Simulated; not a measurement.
zinc blende AlP, (110) cell, strained to ZnS (held in plane at the lattice of ZnS): strain -1.17 and -1.18 % in plane, +0.74 % along the normal after relaxing.

```xyz
4
Lattice="3.8493 0.0000 0.0000 0.0000 5.4433 0.0000 0.0000 0.0000 3.9239" Properties=species:S:1:pos:R:3 pbc="T T T"
Al     0.0000    -0.0080     0.0000
P      1.9246     1.3688     0.0000
Al     1.9246     2.7137     1.9619
P      0.0000     4.0905     1.9619
```

Levels used, each named beside its values: PBE (plane waves to 420 eV, PAW); PBE with spin-orbit coupling (plane waves to 420 eV, PAW); HSE06 (plane waves to 420 eV, PAW). Geometries and values that name no level are of the first. Values not marked SOC have no spin–orbit coupling; PBE gaps are too small against experiment. Its k-point mesh 8×6×8, Fermi–Dirac width 0.01 eV. HSE06 ran on meshes of its own (5×4×5); its edges and gaps are taken over the mesh and over extra points off it, mostly where PBE has its edges.

All levels ran on one geometry.

```tsv
level	mesh	gap (eV)	valence edge over the mean potential (eV)	conduction edge (eV)
PBE	8×6×8	1.48	2.85	4.33
HSE06	5×4×5	2.17	2.37	4.54
PBE+SOC	8×6×8	1.47	2.86	4.33
```
